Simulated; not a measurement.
Chalcopyrite LiInTe₂ was calculated with r²SCAN+rVV10 (PAW).

Numerical settings: plane-wave cutoff 560 eV, 8×8×8 k mesh, Fermi–Dirac smearing 0.01 eV, scalar-relativistic PAW data made under PBE.

Shape and atoms are relaxed at each volume.

Pressure at four volumes; x = ln(V/32.665 Å³). One pressure is withheld.

| V (Å³/atom) | x | P (GPa) |
|---|---|---|
| 31.358 | -0.0408 | ? |
| 32.012 | -0.0202 | 0.581 |
| 32.665 | 0.0000 | -0.003 |
| 33.972 | 0.0392 | -0.996 |

Task: Pass a parabola P(x) through the three rows shown, estimate the bulk modulus and its pressure derivative near zero pressure, and predict the withheld pressure.

Result: Slopes between the rows: (-0.003 − (0.581))/(0.0000 − (-0.0202)) = -28.91 and (-0.996 − (-0.003))/(0.0392 − (0.0000)) = -25.33 GPa. Their difference over the span 0.0594 is c = 3.58/0.0594 = 60.3 GPa, so P(x) = 0.581 + (-28.91)(x − (-0.0202)) + 60.3 (x − (-0.0202))(x − (0.0000)). At the middle row B = −dP/dx = −[-28.91 + 60.3 × 0.0202] = 27.7 GPa, and B′ = dB/dP = 2c/B = 4.4. At x = -0.0408 the parabola gives 1.227 GPa; the run gives 1.237 GPa. The Birch–Murnaghan fit to the energies at all volumes has B0 = 27.7 GPa and B′ = 4.7.

Spin–orbit coupling is not included.
